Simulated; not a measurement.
Polytypes of InP

Each stacking of close-packed layers was relaxed in full (another structure type may lie lower); h and c name layers with hexagonal and cubic neighbours, and n counts the layers along c. The k-point meshes leave errors of the order of half a meV per atom in these differences.

Values marked by level come from PBE (plane waves to 420 eV, PAW); HSE06 (plane waves to 420 eV, PAW). Geometries and values that name no level are of the first. Scalar-relativistic, without spin–orbit coupling; PBE gaps are too small against experiment. HSE06 ran on meshes of its own (6×6×6, 6×6×3); its edges and gaps are taken over the mesh and over extra points off it, mostly where PBE has its edges.

| polytype (h, c layers) | hexagonality (%) | space group | a (Å) | c/(n a) | E − E(3C), PBE (meV/atom) | PBE gap (eV) | HSE06 gap (eV) |
|---|---|---|---|---|---|---|---|
| 3C (c) | 0 | F-43m | 4.214 | 0.8165 | 0.0 | 0.44 | 1.19 |
| 10H (hcccchcccc) | 20 | P6_3mc | 4.213 | 0.8172 | +1.0 | – | – |
| 18R (hcccch) | 33 | R3m | 4.212 | 0.8178 | +1.8 | – | – |
| 15R (hcchc) | 40 | R3m | 4.211 | 0.8181 | +2.1 | – | – |
| 10H (hchhhchchc) | 60 | P3m1 | 4.210 | 0.8189 | +3.2 | – | – |
| 2H (hh) | 100 | P6_3mc | 4.207 | 0.8205 | +5.6 | – | 1.25 |
